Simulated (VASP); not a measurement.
## RbBr: energy against volume

RbBr (rock salt, Fm-3m, 43.274 Å³/atom and stress up to 0.01 GPa in the relaxed cell, cube axes along x, y and z) under an equal strain ε along all three axes. PBE in VASP (plane waves, PAW), 480 eV, 8×8×8 Γ-centred mesh, Gaussian smearing 0.05 eV; ions are relaxed, or left where forces stay under 0.02 eV/Å, within the symmetry of each cell. Against the start cell, which lies near the measured one, the relaxed cell differs by 5.8 % in volume; the values below rest on it.

Here V stands for volume and E for E less E0.

| volume (Å³/atom) | E less E0 (meV/atom) | pressure (GPa) |
|---|---|---|
| 39.4946 | ? | ? |
| 40.7287 | 6.30 | 0.83 |
| 41.3553 | 3.49 | 0.59 |
| 41.9882 | 1.53 | 0.38 |
| 42.6277 | 0.38 | 0.18 |
| 43.2735 | 0.00 | -0.01 |
| 43.9259 | 0.34 | -0.18 |
| 44.5847 | 1.35 | -0.34 |
| 45.2502 | 3.01 | -0.48 |
| 45.9222 | 5.27 | -0.61 |

Taking the third-order Birch-Murnaghan form, a cubic in V^(-2/3) for E over the 9 complete rows: With u = V^(-2/3) - 0.0812, the rows have u = 0.0032759, 0.0024205, 0.0015780, 0.0007481, -0.0000693, -0.0008746, -0.0016678, -0.0024496, -0.0032197. Least squares gives E = 0.004 + 96.0·u + 547595·u² + 3027348·u³. Residuals (row less fit): -0.001, 0.002, -0.001, -0.004, 0.000, 0.003, -0.003, 0.000, 0.000; standard error 0.003 (degrees of freedom: 5). Its minimum lies at u = -0.0000877, so V0 = (0.0811123)^(-3/2) = 43.29. There d²E/du² = 1094000 and d³E/du³ = 1.816e7, so B0 = (4/9) × 43.29^(-7/3) × 1094000 × 0.160218 = 11.8 GPa (the last factor turns the table's units into GPa), and B0' = 4 + (2/3) × 0.0811123 × (1.816e7)/1094000 = 4.9. B0' rests on the cubic coefficient alone and has a standard error of 0.1 from these residuals.

What does the fit predict for E at V = 39.4946, and how far is the calculated value from it?

u = 0.0050267, so E = 0.004 + 96.0 × 0.0050267 + 547595 × 0.0050267² + 3027348 × 0.0050267³ = 14.708 meV/atom. The calculation gives 14.73 meV/atom, 0.022 meV/atom above the prediction (0.1 % of the range of E in the table). The row lies outside the fitted rows, so this is an extrapolation. The scatter of the fitted rows lies at the last printed digit.

Other structures, which can take over under pressure, weren't tried. The same form fitted to the pressure column gives B0' = 4.9; series where the two differ by over 0.4 aren't shown. Rows are the converged runs of the series near zero and its far end, less any whose ions stayed unrelaxed beside relaxed ones; series whose fitted rows scatter by over a few per cent of the range, as at a crossing or softening among them, aren't shown in this form.
